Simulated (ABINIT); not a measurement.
**A short convergence ladder for SnTe in a hypothetical zincblende cell (F-43m, 2 atoms in the cell; real SnTe is rocksalt-type)**

```xyz
2
Lattice="0.0000 3.5931 3.5931 3.5931 0.0000 3.5931 3.5931 3.5931 0.0000" Properties=species:S:1:pos:R:3 pbc="T T T"
Sn     0.0000     0.0000     0.0000
Te     5.3896     5.3896     5.3896
```

Base method: LDA (PW92), norm-conserving pseudopotentials (PseudoDojo nc-sr-04 LDA standard) (plane waves; ABINIT).

Base settings: pseudos = [Sn.upf, Te.upf]; ecut = 82 Ry; occopt = 7; tsmear = 0.00367493 Ha; ngkpt = 3 3 3; nshiftk = 1; shiftk = 0 0 0; potentials = PseudoDojo nc-sr-04 LDA standard; nband = 21; kptopt = 1.

Core times come from one kind of shared machine, to one figure; runs under 30 s give none.

**The dielectric constant against the mesh**

In this ladder: occopt = 1; tsmear = default; nband = 15; tolvrs = default; prtwf = default; prtden = default; istwfk = *1; tolvrs1 = 1e-16; ndtset = 3.

Only quantities that move along the ladder and can be compared are tabulated.

| ngkpt | largest Born charge (magnitude, mean of the diagonal) (e) | mean ε∞ | core time / last (rough) |
|---|---|---|---|
| 2 2 2 | 3.402 | 6.800 | 0.2 |
| 3 3 3 | 1.892 | 7.220 | 0.2 |
| 4 4 4 | 2.070 | 11.745 | 0.8 |
| 5 5 5 | 2.164 | 12.660 | 1 |

Coarsest ngkpt that holds the mean ε∞ within 0.5 : not settled: the last two steps still differ by 0.91 , over half the tolerance, so the ladder does not show it.

Coarsest ngkpt that holds the largest Born charge (mean of the diagonal) within 0.05 e: not settled: the last two steps still differ by 0.094 e, over half the tolerance, so the ladder does not show it.

The dielectric constant is not shown to be converged to 2 % within this ladder.

On the base run: the starting cell comes from a database of computed structures (which also holds hypothetical and non-ambient phases and stackings), without a prior relaxation at this level. Its lattice was rescaled by up to half a per cent.
